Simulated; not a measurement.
# Response to strain and stress in Ge

Start from Ge in the diamond structure (space group Fd-3m, No. 227; a = 5.700 Å). Axes: x, y, z lie along the cube axes.

Atoms relax in every strained cell; under biaxial strain the out-of-plane vector relaxes, under stress the whole cell.

Levels (PAW): PBE-D3(BJ) (420 eV, without spin-orbit coupling); r2SCAN (500 eV, no SOC); PBE+SOC (420 eV, with spin-orbit coupling).

Band gaps by level, all at the geometries relaxed with PBE-D3(BJ):

```json
[
 {"case": "base", "PBE-D3(BJ)": "zero", "r2SCAN": "0.23 eV", "PBE+SOC": "zero"},
 {"case": "biaxial strain +2.41 %, plane normal [110]", "PBE-D3(BJ)": "zero", "r2SCAN": "zero", "PBE+SOC": "zero"},
 {"case": "isotropic strain −0.89 %", "PBE-D3(BJ)": "0.07 eV", "r2SCAN": "(withheld)", "PBE+SOC": "zero"},
 {"case": "tensor shear ε_yz = −2.55 %", "PBE-D3(BJ)": "zero", "r2SCAN": "zero", "PBE+SOC": "zero"},
 {"case": "tensor shear ε_yz = −1.12 %", "PBE-D3(BJ)": "zero", "r2SCAN": "(withheld)", "PBE+SOC": "zero"},
 {"case": "strain tensor (xx, yy, zz, yz, xz, xy) = (+1.54, +0.79, +1.73, +0.50, −0.14, +1.75) %", "PBE-D3(BJ)": "zero", "r2SCAN": "zero", "PBE+SOC": "zero"},
 {"case": "5 GPa uniaxial compression along x", "PBE-D3(BJ)": "zero", "r2SCAN": "zero", "PBE+SOC": "zero"}
]
```

Question: What belongs in the blanks?

Answer: 
- isotropic strain −0.89 %, r2SCAN: 0.48 eV
- tensor shear ε_yz = −1.12 %, r2SCAN: 0.10 eV

A biaxial case was relaxed in a doubled cell and then solved in the primitive one. Higher levels are single points at the geometry relaxed with the first level. The spin-orbit shifts are approximate. Real unstrained Ge is a semiconductor; its zero gap under PBE is an error of the functional. Relaxations keep the symmetry that start and load share; stability was not tested. The base started in C2/m and relaxed to Fd-3m at this level. Whether a small gap is open or closed can change with the level of theory.
